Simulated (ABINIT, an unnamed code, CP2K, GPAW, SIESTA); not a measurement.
# Code comparison for Li2S (Fm-3m, 3 atoms in the cell)

Band-structure calculation.

```xyz
3
Lattice="0.0000 2.8352 2.8352 2.8352 0.0000 2.8352 2.8352 2.8352 0.0000" Properties=species:S:1:pos:R:3 pbc="T T T"
Li     4.2528     4.2528     4.2528
Li     1.4176     1.4176     1.4176
S      0.0000     0.0000     0.0000
```

Shared settings, as the unnamed code writes them: kpoints.mp_grid.grid = 7 7 7; scf.occupations.method = fermi_dirac; scf.occupations.width = 0.02 eV. Potentials and cutoffs stand in the table.

```csv
code,model,gap along the path (eV),smallest direct gap (eV),cutoff
SIESTA,"GGA PBE, numerical atomic orbitals DZP, PseudoDojo PBE standard norm-conserving potentials (rewritten from UPF to PSML)",3.47,4.46,grid 300 Ry
unnamed code,"PBE, default PAW files",3.38,4.34,default
ABINIT,"PBE, PAW (JTH v2.0 PBE PAW)",3.38,4.33,571 eV
GPAW,"PBE, GPAW PAW datasets PBE (gpaw-data 1.0.1)",3.37,4.33,550 eV
CP2K,"PBE, GPW, DZVP-MOLOPT-PBE-GTH basis, GTH-PBE potentials (POTENTIAL_UZH)",3.73,4.30,grid 400 Ry
```

The spread over the programs that give each value: gap along the path within 0.36 eV; smallest direct gap within 0.16 eV.

SIESTA and CP2K use small atom-centred bases, whose incompleteness enters pressures, forces and empty levels differently from a plane-wave cutoff.

In the gap along the path, CP2K stands apart from the plane-wave programs.

The starting cell comes from a database of computed structures (which also holds hypothetical and non-ambient phases and stackings), without a prior relaxation at this level.

Left out of this page: Quantum ESPRESSO, Elk and FLEUR (not drawn, or without a comparable value).

Keys are those of the unnamed code.
